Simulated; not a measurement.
ZnTe (R3m), r2SCAN with spin-orbit coupling, rigid bands: Condition of this run: uniaxial stress along [111] of 1 GPa (compression positive) (the target of the relaxation). band gap 1.51 eV, N_c = 9.55e17 cm⁻³ and N_v = 7.10e18 cm⁻³ at 300 K, conductivity masses of 0.119 mₑ (electrons) and 0.409 mₑ (holes). Take k_BT = 0.02585 eV.

Problem. What thermal injection velocity √(2k_BT/πm) limits a ballistic channel?

Solution. 1.56e7 cm/s for electrons and 8.41e6 cm/s for holes, a ratio of √(m_h/m_e) = 1.85, for dilute carriers.

Problem. Find the intrinsic carrier density and the intrinsic Fermi level.

Solution. n_i = √(N_c N_v) exp(−E_g/2k_BT) = 2.60e18 × exp(−29.20) = 5.4e5 cm⁻³. The level lies (k_BT/2) ln(N_v/N_c) = 26 meV from mid-gap (positive towards the conduction band). Each 0.1 eV added to the gap lowers n_i by a factor of 6.9.

Problem. A film of it is 5 nm thick. Estimate the confinement energies in an infinite well.

Solution. ħ²π²/(2m t²) = 0.376 eV·nm²/(m/mₑ × t²) gives 126 meV for electrons and 36.8 meV for holes, so the gap would widen to about 1.67 eV. Finite barriers and nonparabolic bands lower this, and with several valleys or bands the heaviest mass along the normal sets the lowest level, not this average.

Rigid, parabolic bands with the computed gap; masses take one relaxation time for all states.
